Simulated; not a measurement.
Starting structure for a constructed model of the (111) surface of fcc Ag, a pseudomorphic layer of Si in the host's stacking (bottom of the slab: a bare face, its two planes held).

```xyz
7
Lattice="2.9334 0.0000 0.0000 -1.4667 2.5404 0.0000 0.0000 0.0000 30.5000" Properties=species:S:1:pos:R:3 pbc="T T T"
Ag     0.0000     1.6936     8.2237
Ag     1.4667     0.8468    10.6188
Ag     0.0000     0.0000    13.0139
Ag     0.0000     1.6936    15.4090
Ag     1.4667     0.8468    17.8041
Ag     0.0000     0.0000    20.1992
Si     0.0000     1.6936    22.2763
```

Method: PBE (plane waves to 420 eV, PAW).

Slab: 7 atoms, 14.1 Å thick at the start with caps and adatoms; k 15x15x1, smearing 0.1 eV, dipole-corrected; 2 atoms held, the rest relaxed; start symmetry kept, larger cells not searched; no spin, no spin-orbit, no U. Held atoms (counted from 1): 1, 2.

Problem. Which atoms move most when this structure relaxes, how far, and what energy is gained?

Solution. the energy falls by 0.030 eV. In PBE it is, or lies within 0.01 eV a 1x1 cell of, the lowest of the 2 structures of its composition computed so far; subsurface sites and larger cells were not tried. Moves over a fifth of the largest (Å, atoms counted from 1):

```json
[
 {"atom": "Si7", "Δx": "0.00", "Δy": "0.00", "Δz": "0.17"},
 {"atom": "Ag6", "Δx": "0.00", "Δy": "0.00", "Δz": "0.04"}
]
```

Path of the relaxation:

| step | E − E_final (eV) | largest force component (eV/Å) |
|---|---|---|
| 1 | 0.030 | 0.468 |
| 2 | 0.003 | 0.170 |
| 3 | 0.000 | 0.002 |
| 4 | 0.000 | 0.002 |
